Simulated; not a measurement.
# ZnSiP2, response to strain

Base system: ZnSiP2 in the chalcopyrite structure (space group I-42d, No. 122).

```
ZnSiP2
1.0
   -2.70935     2.70935     5.26972
    2.70935    -2.70935     5.26972
    2.70935     2.70935    -5.26972
Zn Si P
2 2 4
Direct
  0.75000   0.25000   0.50000
  0.00000   0.00000   0.00000
  0.25000   0.75000   0.50000
  0.50000   0.50000   0.00000
  0.14230   0.12500   0.51730
  0.60770   0.62500   0.48270
  0.37500   0.85770   0.98270
  0.87500   0.39230   0.01730
```

Cartesian axes are those of the cell as printed.

Strains are applied to the cell and any free atomic positions relax; under biaxial strain the out-of-plane vector relaxes too.

Calculations: PBE (PAW; 420 eV plane waves; no SOC).

Notes on the quantities. energy relative to the base: free energy F; pressure: mean of the normal stresses, compression positive.

```json
[
 {"change": "base", "energy relative to the base": "0 meV/atom", "band gap": "1.36 eV", "pressure": "0.0 kbar", "shortest interatomic distance": "2.272 Å"},
 {"change": "biaxial strain −3.69 %, plane normal [001], relaxed out of plane", "energy relative to the base": "+24 meV/atom", "band gap": "1.21 eV", "pressure": "38.2 kbar", "shortest interatomic distance": "2.250 Å"},
 {"change": "biaxial strain −2.84 %, plane normal [001], relaxed out of plane", "energy relative to the base": "+14 meV/atom", "band gap": "1.29 eV", "pressure": "28.4 kbar", "shortest interatomic distance": "2.255 Å"},
 {"change": "biaxial strain −2.41 %, plane normal [001], relaxed out of plane", "energy relative to the base": "+10 meV/atom", "band gap": "1.33 eV", "pressure": "23.7 kbar", "shortest interatomic distance": "2.258 Å"},
 {"change": "biaxial strain +0.54 %, plane normal [001], relaxed out of plane", "energy relative to the base": "+0.5 meV/atom", "band gap": "1.30 eV", "pressure": "-4.8 kbar", "shortest interatomic distance": "2.275 Å"},
 {"change": "isotropic strain −5.30 %", "energy relative to the base": "+155 meV/atom", "band gap": "0.93 eV", "pressure": "197.7 kbar", "shortest interatomic distance": "2.165 Å"},
 {"change": "isotropic strain +1.71 %", "energy relative to the base": "+13 meV/atom", "band gap": "1.47 eV", "pressure": "-38.2 kbar", "shortest interatomic distance": "2.305 Å"},
 {"change": "uniaxial strain ε_yy = +2.13 %", "energy relative to the base": "+3.6 meV/atom", "band gap": "1.34 eV", "pressure": "-17.0 kbar", "shortest interatomic distance": "2.283 Å"},
 {"change": "tensor shear ε_xz = +0.98 %", "energy relative to the base": "(withheld)", "band gap": "(withheld)", "pressure": "0.1 kbar", "shortest interatomic distance": "(withheld)"}
]
```

Task: Complete the table.

Result: 
- tensor shear ε_xz = +0.98 %, energy relative to the base: +1.6 meV/atom
- tensor shear ε_xz = +0.98 %, band gap: 1.32 eV
- tensor shear ε_xz = +0.98 %, shortest interatomic distance: 2.265 Å

Whether these cells are dynamically stable was not tested.
